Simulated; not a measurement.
Seebeck coefficient (μV/K, mean over directions) of p-type SiC (F-43m) against carrier density, the program with PBEsol, rigid bands. Computed gap 1.24 eV; densities at which minority carriers matter at this gap, or further valleys turn the trend, are left out. Conductivity mass 0.68 mₑ (harmonic mean over directions), N_v = 1.6e20 cm⁻³ at 300 K.

```tsv
hole density	300 K	500 K	800 K
1e18 cm⁻³	?	699	754
3e18 cm⁻³	546	605	659
1e19 cm⁻³	442	501	556
3e19 cm⁻³	349	407	461
1e20 cm⁻³	247	304	358
3e20 cm⁻³	160	214	?
1e21 cm⁻³	81	?	169
```

### Question
Complete the blanks.

### Answer

- 1e18 cm⁻³, 300 K: 641
- 3e20 cm⁻³, 800 K: 266
- 1e21 cm⁻³, 500 K: 123

Rigid bands with a gap fixed in temperature, one relaxation time for all states, no polarons or phonon drag, and whether or not such doping can be reached. Spin-orbit coupling is left out; where it splits the top of the valence band, N_v and the p-type Seebeck coefficient come out somewhat high without it.
